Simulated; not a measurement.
# rock-salt TiN (1 1 1) on LaWN3 (0 0 1) (film strained to the substrate, started from cuts of the bulks and a machine-learned relaxation; slabs La6W6N18 and N16Ti16, which can lie off the formulas)

A periodic stack without vacuum, rock-salt TiN (1 1 1) on LaWN3 (0 0 1) (film strained to the substrate, started from cuts of the bulks and a machine-learned relaxation; slabs La6W6N18 and N16Ti16, which can lie off the formulas): substrate slab La6W6N18, film N16Ti16, surface cells [[-1, -1], [0, -1]] and [[0, -2], [2, -2]], film strained by -5.1 and -5.1 %, outermost planes N/La and N/Ti as cut, which need not be the usual terminations and can put a slab off its formula.

The start was prepared with a machine-learned potential, and the result is one local minimum, with the in-plane cell held and forces under 0.04 eV/Å; the film can end far from its bulk form.

These are PBE (plane waves to 420 eV, PAW) values and carry that method's errors. Scalar-relativistic, without spin–orbit coupling; the runs are not spin-polarised. Its k-point mesh 5×5×1, Fermi–Dirac width 0.05 eV.

The interface area is 28.2 Å² and the period comes out as 25.91 Å. The heights between the nearest atoms of the two slabs at the two interfaces is 0.39 and 1.14 Å, the La–Ti contacts across the interfaces within 1.22 times the sum of covalent radii comes out as 14, mean 4.01 Å and the N–Ti contacts across the interfaces within 1.22 times the sum of covalent radii is 9, mean 2.03 Å. The La–N contacts across the interfaces within 1.22 times the sum of covalent radii is 5, mean 2.70 Å and the Ti–W contacts across the interfaces within 1.22 times the sum of covalent radii is 4, mean 3.20 Å.

```xyz
62
Lattice="5.7022 0.0002 -0.0239 2.8511 4.9384 0.0206 2.9794 1.4075 25.9062" Properties=species:S:1:pos:R:3 pbc="T T T"
La     5.8764     3.6170     2.6011
La     5.9216     3.5780     9.6451
W      5.8970     3.5934     6.2279
W      5.9115     3.5566    13.2077
N      7.5276     4.0433    12.4332
N      4.5841     4.5944    12.4223
N      5.5644     1.7870    12.6914
N      7.2830     2.7917     0.5167
N      4.4249     2.8312     0.5299
N      5.8867     5.2813     0.5417
La     8.7573     5.2316     7.3245
La     8.7042     5.0158    14.6454
W      8.7741     5.1961    10.9540
W      8.7339     5.2551     3.9461
N      1.6912     1.0375     2.9728
N      4.4986     1.2784     2.9595
N      2.8840     3.5870     2.9936
N      4.3521     4.2556     5.3320
N      7.2116     4.6297     5.3257
N      6.0982     1.9631     5.2835
La     3.0819     1.9006    11.9634
La     3.0414     1.9554     5.0655
W      3.0218     1.9734     1.8407
W      3.0588     1.9375     8.5748
N      4.6033     2.5265     7.6740
N      7.4462     2.9594     7.6575
N      5.6477     5.2081     7.7372
N      4.3363     0.9177    10.1077
N      7.1840     1.3713    10.0814
N      3.2986     3.6070    10.0163
N      6.0273     3.9313    15.0352
N      8.8175     3.4615    16.5593
N      4.5934     1.0211    16.4455
N      7.2928     1.0227    16.4105
N      3.1056     1.7958    18.9161
N      5.9630     1.7885    18.8967
N      4.5674     4.2525    18.8926
N      7.3558     4.2496    18.8807
N      8.8225     5.0756    21.4362
N      5.9715     5.0653    21.4479
N      7.3954     2.6001    21.4195
N      4.5477     2.6002    21.4309
N      5.9823     3.4085    23.9813
N      8.8355     3.4064    23.9494
N      7.4055     5.8802    23.9722
N     10.2594     5.8833    23.9603
Ti     7.4475     2.5418    17.6206
Ti     4.4576     2.5416    17.6634
Ti     8.8043     5.0479    17.7497
Ti     5.9393     4.9058    16.7172
Ti     4.5309     0.9524    20.1385
Ti     7.4014     0.9533    20.1232
Ti     5.9670     3.4421    20.1506
Ti     8.8158     3.4298    20.1766
Ti     4.5440     4.2416    22.7212
Ti     7.4105     4.2417    22.7097
Ti     3.1259     1.7722    22.6763
Ti     5.9772     1.7658    22.6782
Ti     7.3970     2.5919    25.1984
Ti     4.5792     2.5888    25.2108
Ti     8.8383     5.0484    25.2931
Ti     5.9853     5.0291    25.2232
```
